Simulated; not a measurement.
We consider MgO2H2 (P-3m1, No. 164), described by PBEsol-D3(BJ) (PAW).

Run with plane-wave cutoff 520 eV, 12×12×8 k mesh (along the axes of the cell as run), Fermi–Dirac smearing 0.01 eV, scalar-relativistic PAW data made under PBE.

Shape and atoms are relaxed at each volume.

The direct gap at Γ against volume; x = 100 ln(V/7.582 Å³). One gap is withheld.

| V (Å³/atom) | x | gap (eV) |
|---|---|---|
| 7.278 | -4.09 | 4.831 |
| 7.430 | -2.03 | 4.707 |
| 7.582 | 0.00 | 4.588 |
| 7.733 | 1.97 | 4.475 |
| 7.885 | 3.92 | ? |

### Question
Fit a straight line to the rows shown, give the volume deformation potential and predict the withheld gap.

### Answer
Means of the 4 rows: x̄ = -1.037, ȳ = 4.6502 eV. Σ(x − x̄)(y − ȳ) = -1.1997 and Σ(x − x̄)² = 20.424, so the slope is -0.0587 eV per unit of x, and dE_g/d ln V = -5.9 eV. At x = 3.92: 4.6502 + (-0.0587) × (3.92 − (-1.037)) = 4.359 eV. The run gives 4.367 eV, 0.008 eV above the line, as the curve bends the same way over all rows.

Note: the relaxed volume, 7.58 Å³/atom, lies well below the 8.20 Å³/atom of the published cell; the bulk modulus comes from volumes at which shape and atoms were relaxed.
